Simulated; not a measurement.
Response to strain in MoS2

Base system: MoS2 in the 3R-MoS2 type structure (space group R3m, No. 160; layered, stacked along the Cartesian z axis).

```yaml
crystal:
  lattice:
    - [1.57655, 0.91022, 5.99710]
    - [-1.57655, 0.91022, 5.99710]
    - [0.00000, -1.82045, 5.99710]
  atoms:
    - { symbol: Mo, position: [0.00002, 0.00002, 0.00002] }
    - { symbol: S, position: [0.75355, 0.75355, 0.75355] }
    - { symbol: S, position: [0.57974, 0.57974, 0.57974] }
```

Cartesian axes are those of the cell as printed.

Strains are applied to the cell and any free atomic positions relax; under biaxial strain the out-of-plane vector relaxes too; under stress the whole cell relaxes.

Levels (PAW): PBE-D3(BJ) (420 eV, scalar-relativistic without spin-orbit coupling); r2SCAN+rVV10 (500 eV, scalar-relativistic without spin-orbit coupling).

The base cell above is that of PBE-D3(BJ); each level relaxes its own structures.

| case | band gap, PBE-D3(BJ) | band gap, r2SCAN+rVV10 |
|---|---|---|
| biaxial strain −4.13 %, plane normal [001], relaxed out of plane | 0.94 eV | 1.26 eV |
| biaxial strain −3.33 %, plane normal [001], relaxed out of plane | 0.90 eV | [?] |
| biaxial strain −1.86 %, plane normal [001], relaxed out of plane | 0.83 eV | [?] |
| biaxial strain +4.24 %, plane normal [001], relaxed out of plane | 0.19 eV | 0.21 eV |
| isotropic strain −2.53 % | 0.58 eV | [?] |
| isotropic strain −1.37 % | 0.68 eV | [?] |
| isotropic strain −1.00 % | 0.70 eV | 0.99 eV |
| uniaxial strain ε_xx = −5.94 % | 0.78 eV | 1.08 eV |
| uniaxial strain ε_xx = +0.25 % | 0.77 eV | 1.00 eV |
| uniaxial strain ε_yy = +1.26 % | 0.76 eV | [?] |
| tensor shear ε_yz = +3.15 % | 0.74 eV | [?] |
| uniaxial stress, 5 GPa compression along z | 0.45 eV | 0.55 eV |

Task: Complete the table.

Result: 
- biaxial strain −3.33 %, plane normal [001], relaxed out of plane, band gap, r2SCAN+rVV10: 1.22 eV
- biaxial strain −1.86 %, plane normal [001], relaxed out of plane, band gap, r2SCAN+rVV10: 1.13 eV
- isotropic strain −2.53 %, band gap, r2SCAN+rVV10: 0.91 eV
- isotropic strain −1.37 %, band gap, r2SCAN+rVV10: 0.97 eV
- uniaxial strain ε_yy = +1.26 %, band gap, r2SCAN+rVV10: 0.90 eV
- tensor shear ε_yz = +3.15 %, band gap, r2SCAN+rVV10: 0.99 eV

PBE-D3(BJ) lies below r2SCAN+rVV10 in every row, by up to 0.33 eV. They disagree on the order of uniaxial strain ε_yy = +1.26 % and isotropic strain −2.53 % and of 3 more pairs.

Beyond what the load breaks, stability against distortions was not tested. A zero or small gap of MoS2 under biaxial strain +4.24 %, plane normal [001], relaxed out of plane can be the functional's error rather than a property of the material.
